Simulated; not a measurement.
# V2GeC: pressure series

The reference is V2GeC (space group P6_3/mmc, No. 194; a = 2.969 Å, c = 12.087 Å; a cell from a computed database, its experimental status unchecked).

Cell and atoms are relaxed at each pressure.

Computed with DFT with PBEsol, PAW potentials and a 420 eV plane-wave cutoff, no spin-orbit coupling.

```tsv
pressure (GPa)	volume per atom (Å³/atom)
-2	11.653
-1	11.592
0	11.534
0.3	11.516
0.7	11.494
1.5	11.449
3	?
7.5	11.141
10	11.026
```

**Question.** Fit the third-order Birch–Murnaghan form P(V) = (3B₀/2)[(V₀/V)^(7/3) − (V₀/V)^(5/3)]·[1 + (3/4)(B₀′ − 4)((V₀/V)^(2/3) − 1)] (squares taken in P) to the rows shown and predict the withheld row.

**Answer.** Least squares on the printed values gives V₀ = 11.534 Å³/atom, B₀ = 199 GPa, B₀′ = 4.8; this predicts 11.367 Å³/atom, and the run gives 11.367 Å³/atom, in agreement.

Load acts through the strain it causes; cell and atoms are relaxed under it. Stability against distortions was not tested. Competing high-pressure phases were not computed. Starting moments died away, wholly or in part, for the base; another magnetic solution may exist. All final runs are without spin polarisation.
